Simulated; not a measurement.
Consider CaSe in the rock salt structure (space group Fm-3m, No. 225; a = 5.958 Å). Axes: x, y, z lie along the cube axes.

Level of theory: PBE, without spin-orbit coupling.

For the base:

| Quantity | Result |
|---|---|
| Valley order | X along ⟨100⟩ 2.08 eV; Γ 3.23 eV |

One thing is altered: tensor shear ε_xy = +0.29 % (engineering shear γ = 0.0058), atoms relaxed at fixed cell.

Problem. Predict the new stress and valley order.

Solution. The stress (xx, yy, zz, yz, xz, xy; compression positive) comes out as (0.00, 0.00, 0.00, 0.00, 0.00, -0.16) GPa; the valley order (the lowest conduction-band minima on the path, energy above the VBM, named in the base's zone) goes from X along ⟨100⟩ 2.08 eV; Γ 3.23 eV to X along [001] 2.07 eV; X along [100] 2.07 eV; Γ 3.21 eV.

The levels and masses belong to the bands next to the band gap. The cells carry an imposed strain or load. Whether these cells are dynamically stable was not tested.
